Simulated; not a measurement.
The reference is ZrS2 in the CdI2 type structure (space group P-3m1, No. 164; a = 3.578 Å, c = 5.540 Å; layered, stacked along the Cartesian z axis). Axes: x lies along a and z along c of the hexagonal cell.

Method: PBEsol-D3(BJ), no spin-orbit coupling.

Modification: the cell is stretched by 2.00 % along x with no lateral relaxation, atoms relaxed at fixed cell.

Task: Predict the stress tensor and what it implies for the stiffness.

Result: Stress of the strained cell less that of the base (GPa, compression positive):
```
  -2.74    0.00    0.00
   0.00   -0.55    0.07
   0.00    0.07   -0.24
```

Then −Δσ_ii/ε with ε = 0.0200 gives secant stiffness values (nonlinear terms included at this strain): C11 ≈ 137 GPa and C12 ≈ 28 GPa.

No phonon test of stability was made.
